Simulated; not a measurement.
Structure of molten Hf₁₈O₃₆Ag (periodic cell): The frame is taken from the liquid, at a set temperature of 3300 K (mean kinetic temperature of the stretch 3480 K), run with the CHGNet potential and a short-range wall. O atoms were pushed apart under 1.9 Å during the dynamics, to hinder bonds among them. The volume is set by the preparation, not predicted. It is a model cell: composition and starting density were chosen by hand, and all elements were melted together. Levels lie close to the Fermi energy in this frame, and no moments were tried. The stretch lasted under a few ps.

```xyz
55
Lattice="9.0565 0.0000 0.0000 0.0000 9.0565 0.0000 0.0000 0.0000 9.0565" Properties=species:S:1:pos:R:3 pbc="T T T"
Hf     0.9905     6.2016     5.7063
Hf     2.6993     8.7058     5.4838
Hf     8.3127     1.4005     8.2739
Hf     6.1102     7.6919     0.4432
Hf     8.1406     7.8918     3.2999
Hf     1.4430     3.0224     3.9787
Hf     7.5279     3.2620     5.5504
Hf     3.5077     1.1265     2.3972
Hf     8.2792     4.6654     1.4597
Hf     2.5860     5.7555     8.3501
Hf     6.0452     6.7095     6.3111
Hf     5.1502     5.2843     3.0079
Hf     5.9145     4.4403     8.4317
Hf     6.2121     0.8011     6.2468
Hf     2.8266     1.8999     7.7271
Hf     7.1010     1.9793     2.4622
Hf     4.1463     4.3170     5.8289
Hf     1.9350     6.8175     2.5725
O      5.3554     0.9601     2.3249
O      6.1741     7.0984     3.0861
O      2.2430     4.6003     6.3812
O      8.6844     0.5230     2.7319
O      6.8697     2.9181     7.8221
O      3.7260     3.1389     3.4709
O      8.2302     5.9338     6.3730
O      6.7595     1.9463     4.4777
O      4.0234     3.8309     8.1890
O      7.1740     8.2256     5.4912
O      2.6280     2.1512     0.8331
O      1.8677     1.2238     4.9185
O      6.0855     8.3617     7.5943
O      6.0761     4.4439     6.4775
O      4.7679     5.8065     4.7972
O      2.3248     8.7163     2.5862
O      4.3081     2.3809     6.5447
O      2.1170     5.3529     4.1604
O      2.9498     8.9722     7.8091
O      0.9446     2.0087     7.5365
O      8.3208     2.5941     0.8710
O      8.3305     1.1466     6.2407
O      4.3625     5.8892     7.3928
O      6.9226     4.5963     3.9795
O      1.2183     4.8629     0.2751
O      0.8966     7.7353     4.4056
O      0.0868     6.3921     2.3698
O      7.2103     6.1762     8.8876
O      5.3572     6.0803     0.8561
O      2.9660     6.5035     1.0717
O      4.4373     8.9121     4.8883
O      6.5708     3.5301     1.3799
O      0.1765     3.7216     5.3324
O      1.1555     6.7555     7.5551
O      0.7612     3.5599     2.1853
O      7.3926     0.1958     0.8680
Ag     0.0301     7.8492     8.8613
```

Calculation: PBE, scalar-relativistic without spin-orbit coupling (plane waves to 420 eV, PAW). Sampling: the zone centre alone; Fermi-Dirac width 0.1 eV; no spin polarisation, though the count of electrons is odd. One k-point is coarse where levels lie close to the Fermi energy, as here: forces can move by some tenths of an eV/Å on a denser mesh.

Question: What static pressure (without the ions' kinetic part) does the frame have on this sampling and cutoff?

Answer: 8.61 GPa

Question: Which atoms bear the largest forces, and how large is the r.m.s. force component?

Answer: O47 (7.04 eV/Å along [-0.57, -0.62, 0.54]), O50 (6.28 eV/Å along [-0.72, 0.69, 0.06]), O23 (6.12 eV/Å along [0.44, -0.87, -0.23]), Hf17 (5.92 eV/Å along [-0.66, -0.59, 0.47]), Hf15 (5.64 eV/Å along [-0.12, 0.10, 0.99]), Hf9 (5.62 eV/Å along [0.94, -0.22, -0.27]), Hf8 (5.49 eV/Å along [-0.34, 0.91, -0.24]), Hf13 (5.34 eV/Å along [-0.72, 0.20, 0.67]). The r.m.s. component is 2.17 eV/Å.
